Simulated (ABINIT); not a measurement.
# Input and output of a self-consistent single point for Al (Fm-3m, 1 atom in the cell) (ABINIT)

Method: PBE, norm-conserving pseudopotentials (PseudoDojo nc-sr-05 PBE standard) (plane waves; ABINIT).

This input was run:

```
# Al, PseudoDojo nc-sr-05 PBE standard
pp_dirpath "./"
pseudos "Al.upf"
acell 2.9159301747 2.9159301747 2.9159301747 Angstrom
rprim
         0.0000000000    0.7071067812    0.7071067812
         0.7071067812    0.0000000000    0.7071067812
         0.7071067812    0.7071067812    0.0000000000
natom 1
ntypat 1
znucl 13
typat 1
xcart
         0.0000000000    0.0000000000    0.0000000000
      Angstrom
ecut 40 Ry
occopt 7
tsmear 0.00183747
nband 7
kptopt 1
ngkpt 11 11 11
nshiftk 1
shiftk 0 0 0
nstep 60
toldfe 1.0e-09
prtwf 0
prtden 0
enunit 2
```

The program printed (abridged):

```
 Symmetries : space group Fm -3 m (#225); Bravais cF (face-center cubic)

 -outvars: echo values of preprocessed input variables --------
            acell      5.5103094528E+00  5.5103094528E+00  5.5103094528E+00 Bohr
             ecut      2.00000000E+01 Hartree
           enunit           2
              ixc     -101130
         kptrlatt       11    0    0      0   11    0      0    0   11
          kptrlen      6.06134040E+01
            natom           1
            nband           7
            ngfft          24      24      24
             nkpt          56
            nstep          60
             nsym          48
           ntypat           1
           occopt           7
            rprim      0.0000000000E+00  7.0710678120E-01  7.0710678120E-01
                       7.0710678120E-01  0.0000000000E+00  7.0710678120E-01
                       7.0710678120E-01  7.0710678120E-01  0.0000000000E+00
          spgroup         225
           toldfe      1.00000000E-09 Hartree
           tsmear      1.83747000E-03 Hartree
            typat      1
            znucl       13.00000

== DATASET  1 ==================================================================

 Real(R)+Recip(G) space primitive vectors, cartesian coordinates (Bohr,Bohr^-1):
 R(1)=  0.0000000  3.8963772  3.8963772  G(1)= -0.1283243  0.1283243  0.1283243
 R(2)=  3.8963772  0.0000000  3.8963772  G(2)=  0.1283243 -0.1283243  0.1283243
 R(3)=  3.8963772  3.8963772  0.0000000  G(3)=  0.1283243  0.1283243 -0.1283243
 Unit cell volume ucvol=  1.1830769E+02 bohr^3
 Angles (23,13,12)=  6.00000000E+01  6.00000000E+01  6.00000000E+01 degrees

 getcut: wavevector=  0.0000  0.0000  0.0000  ngfft=  24  24  24
         ecut(hartree)=     20.000   => boxcut(ratio)=   2.16349

12 -101130 2 -1 1876                          pspcod,pspxc,lmax,lloc,mmax
     nproj     2     2     2

   1.22442170E+01                                ecore*ucvol(ha*bohr**3)

_setup2: Arith. and geom. avg. npw (full set) are     505.409     505.377

--- !BeginCycle
solver: {iscf: 7, nstep: 60, nline: 4, wfoptalg: 0, }
tolerances: {toldfe: 1.00E-09, }
...

     iter   Etot(hartree)      deltaE(h)  residm     vres2
 ETOT  1  -2.3161362715835    -2.316E+00 3.781E-02 9.799E-01
 ETOT  2  -2.3173090034793    -1.173E-03 9.543E-03 4.301E-02
 ETOT  3  -2.3173140163423    -5.013E-06 2.709E-03 4.553E-04
 ETOT  4  -2.3173140969096    -8.057E-08 9.598E-04 1.475E-06
 ETOT  5  -2.3173140971311    -2.215E-10 7.837E-04 1.718E-08
 ETOT  6  -2.3173140971340    -2.989E-12 2.775E-04 4.749E-11

 At SCF step    6, etot is converged :
  for the second time, diff in etot=  2.989E-12 < toldfe=  1.000E-09

 Cartesian components of stress tensor (hartree/bohr^3)
  sigma(1 1)=  1.48132759E-04  sigma(3 2)=  0.00000000E+00
  sigma(2 2)=  1.48132759E-04  sigma(3 1)=  0.00000000E+00
  sigma(3 3)=  1.48132759E-04  sigma(2 1)=  0.00000000E+00

 ----iterations are completed or convergence reached----

 reduced coordinates (array xred) for    1 atoms
       0.000000000000      0.000000000000      0.000000000000
 cartesian forces (eV/Angstrom) at end:
    1     -0.00000000000000    -0.00000000000000    -0.00000000000000
 frms,max,avg= 0.0000000E+00 0.0000000E+00   0.000E+00  0.000E+00  0.000E+00 e/A
 length scales=  5.510309452800  5.510309452800  5.510309452800 bohr
              =  2.915930174700  2.915930174700  2.915930174700 angstroms
 Fermi (or HOMO) energy (hartree) =   0.23526   Average Vxc (hartree)=  -0.35678
 Eigenvalues (hartree) for nkpt=  56  k points:
 kpt#   1, nband=  7, wtk=  0.00075, kpt=  0.0000  0.0000  0.0000 (reduced coord)
  -0.15977    0.68562    0.68562    0.68562    0.72375    0.72375    0.72375
      occupation numbers for kpt#   1
   2.00000    0.00000    0.00000    0.00000    0.00000    0.00000    0.00000
 prteigrs : prtvol=0 or 1, do not print more k-points.

 Fermi (or HOMO) energy (eV) =   6.40172   Average Vxc (eV)=  -9.70838
 Eigenvalues (   eV  ) for nkpt=  56  k points:
 kpt#   1, nband=  7, wtk=  0.00075, kpt=  0.0000  0.0000  0.0000 (reduced coord)
  -4.34766   18.65656   18.65656   18.65656   19.69420   19.69420   19.69420
 prteigrs : prtvol=0 or 1, do not print more k-points.

--- !EnergyTerms
comment             : Components of total free energy in Hartree
kinetic             :  8.22384850296806E-01
hartree             :  3.47219441929079E-03
xc                  : -1.06766931380785E+00
Ewald energy        : -2.64757213910322E+00
psp_core            :  1.03494685268931E-01
local_psp           :  9.71166521970111E-02
non_local_psp       :  3.71514102300018E-01
internal            : -2.31725896842902E+00
'-kT*entropy'       : -5.51287050259248E-05
total_energy        : -2.31731409713405E+00
total_energy_eV     : -6.30573234213039E+01
band_energy         :  2.33009798533107E-01
...

-Cartesian components of stress tensor (GPa)         [Pressure= -4.3582E+00 GPa]
- sigma(1 1)=  4.35821550E+00  sigma(3 2)=  0.00000000E+00
- sigma(2 2)=  4.35821550E+00  sigma(3 1)=  0.00000000E+00
- sigma(3 3)=  4.35821550E+00  sigma(2 1)=  0.00000000E+00

 Calculation completed.
```

The run converged in 6 iterations.

The starting cell comes from a database of computed structures (which also holds hypothetical and non-ambient phases and stackings), without a prior relaxation at this level. Its lattice was rescaled by a random factor within 2.5 % of one. With a pressure of about -4 GPa the cell is away from its equilibrium volume at this level.
